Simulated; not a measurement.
A self-consistent single point of VOF2 (C2/m, 8 atoms in the cell) with the program.

Level of theory: PBE0, PAW files (plane waves).

```
CELL_PARAMETERS angstrom
      3.10288     0.00000     0.00000
      0.00000     3.63321     0.00000
     -0.12336     0.00000     9.40719
ATOMIC_POSITIONS crystal
  V  0.50000 0.50000 0.50000
  V  0.00000 0.00000 0.00000
  O  0.00000 0.50000 0.00000
  O  0.50000 0.00000 0.50000
  F  0.50534 0.00000 0.13330
  F  0.49466 0.00000 0.86670
  F  0.00533 0.50000 0.63340
  F  0.99467 0.50000 0.36660
```
Moments meant for the start (each program seeds them in its own way; μB, in the order of the atoms V V O O F F F F): 2.0 2.0 0.0 0.0 0.0 0.0 0.0 0.0.

Reference input (self-consistent single point, DFT, PBE0, plane waves, PAW files made with PBE): basis.ecutwfc = 420 eV; kpoints.mp_grid.grid = 4 3 2; hamiltonian.xc = pbe0; hamiltonian.pseudopotentials = {kind: paw} (the program's default PAW files); magnetization.spin_polarized = true; scf.occupations.method = gaussian; scf.occupations.width = 0.05 eV. This run's input differs from it in these lines:

```diff
@@ -26,2 +26,3 @@
   occupations: { method: gaussian, width: 0.05 eV }
+  exx: { singularity: none }
 output:
```

Output (repeated stretches shortened):

```
Error: inconsistent input (scf.exx.singularity, hamiltonian.xc): set with a full-range or long-range-corrected hybrid — none is a screened kernel's own limit at zero transfer, and a kernel that reaches to infinity, as the full-range 1/r kernel does, has no limit at zero transfer: the energy would be off by the term that is dropped there, and fall without bound as one side of the cell is lengthened; leave scf.exx.singularity out, under which every functional takes the treatment of its own kernel, or, where the run takes it, use `singularity: regularized`
```

The program stopped before any SCF iteration. 

The starting cell comes from a database of computed structures (which also holds hypothetical and non-ambient phases and stackings), without a prior relaxation at this level.

Keys are those of the program.
